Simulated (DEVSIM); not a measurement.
System: abrupt InP p-n junction, at 400 K.

```csv
layer (left to right),material,thickness (μm),Nd (cm⁻³),Na (cm⁻³),τn (s),τp (s)
1,InP,0.460,-,3e17,1.7e-8,1.7e-8
2,InP,81.0,4.8e14,-,1.7e-8,1.7e-8
```

Left contact: ohmic. Right contact: ohmic. Voltage is applied to the left contact. Recombination: SRH at mid-gap. Mobility is μmin + (μ − μmin)/(1 + (N/Nref)^α).

This is a model device: material constants are rounded textbook-type values typed into the input, and sizes, dopings and lifetimes were drawn at random. Values at 300 K; Nc and Nv go as T^1.5, mobilities as T to minus their exponent, the gap by Varshni's rule with the affinity fixed. The table also holds parameters that only a changed run uses.

```tsv
parameter	InP
gap (eV)	1.344
affinity (eV)	4.38
permittivity	12.5
Nc (cm⁻³)	5.7e17
Nv (cm⁻³)	1.1e19
μn (cm²/Vs)	5200
μp (cm²/Vs)	170
μn,min	400
μp,min	10
Nref,n	3e17
Nref,p	4.9e17
αn	0.47
αp	0.62
T exponent of μn	2
T exponent of μp	2
Cn (cm⁶/s)	9e-31
Cp (cm⁶/s)	9e-31
Varshni α (eV/K)	0.000363
Varshni β (K)	162
```

Simulated with DEVSIM: 1D drift-diffusion, Boltzmann statistics, complete ionisation; no tunnelling, impact ionisation, image-force lowering or self-heating.

Base results: dark forward voltage at 1 A/cm² (V) 0.736; largest field in the device at zero bias (V/cm) 34000; potential step across the device at zero bias (V) 0.913.

### Question
What follows from this one change: minority lifetime in layer 2 1.7e-08 → 5.1e-08 s?

### Answer
dark forward voltage at 1 A/cm² 0.736 → 0.749 V; largest field in the device at zero bias little changed (34000 V/cm); potential step across the device at zero bias little changed (0.913 V).

### Question
What follows from this one change: thickness of layer 1 0.46 → 1.4 μm?

### Answer
dark forward voltage at 1 A/cm² 0.736 → 0.742 V; largest field in the device at zero bias little changed (34000 V/cm); potential step across the device at zero bias little changed (0.913 V).

### Question
What follows from this one change: temperature 400 → 250 K?

### Answer
dark forward voltage at 1 A/cm² 0.736 → 1.016 V; largest field in the device at zero bias 34000 → 28000 V/cm; potential step across the device at zero bias 0.913 → 1.141 V.

### Question
What follows from this one change: thickness of layer 2 81 → 16 μm?

### Answer
dark forward voltage at 1 A/cm² 0.736 → 0.705 V; largest field in the device at zero bias little changed (34000 V/cm); potential step across the device at zero bias little changed (0.913 V).

### Question
What follows from this one change: constant mobility in place of the doping-dependent one?

### Answer
dark forward voltage at 1 A/cm² 0.736 → 0.729 V; largest field in the device at zero bias little changed (34000 V/cm); potential step across the device at zero bias little changed (0.913 V).
